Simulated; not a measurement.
Here is the system:

A slab with vacuum along the third vector:

```xyz
16
Lattice="3.8515 0.0000 0.0000 0.0000 6.3649 0.0000 0.0000 0.0000 27.5000" Properties=species:S:1:pos:R:3 pbc="T T T"
Si     1.9258     0.4841     8.3724
Si     1.9258     2.6983     8.3724
Si     0.0000     3.5961     9.2798
Si     0.0000     5.9512     9.2798
Si     0.0000     0.4067    11.5193
Si     0.0000     2.7758    11.5193
Si     1.9258     3.5838    12.6362
Si     1.9258     5.9635    12.6362
Si     1.9258     0.4014    14.8638
Si     1.9258     2.7810    14.8638
Si     0.0000     3.5891    15.9807
Si     0.0000     5.9582    15.9807
Si     0.0000     0.4136    18.2202
Si     0.0000     2.7688    18.2202
Si     1.9258     3.6665    19.1276
Si     1.9258     5.8807    19.1276
```

Model: 16-atom slab, 11.1 Å thick at the start, 7x4x1 mesh, Fermi-Dirac 0.025 eV, dipole correction, all atoms relaxed; start symmetry kept, larger cells not searched; no spin (no spin-polarised run to compare, though such a face may carry moments), no spin-orbit, no U. The slab shows no gap on its mesh.

Q: What surface energy (mean of both faces) does PBE give?

A: 76 meV/Å²

Q: What is the computed ionisation potential (bulk valence edge below the top vacuum level) (PBE)?

A: 4.54 eV

Q: Give the work function of the top face at the level PBE.

A: 4.79 eV
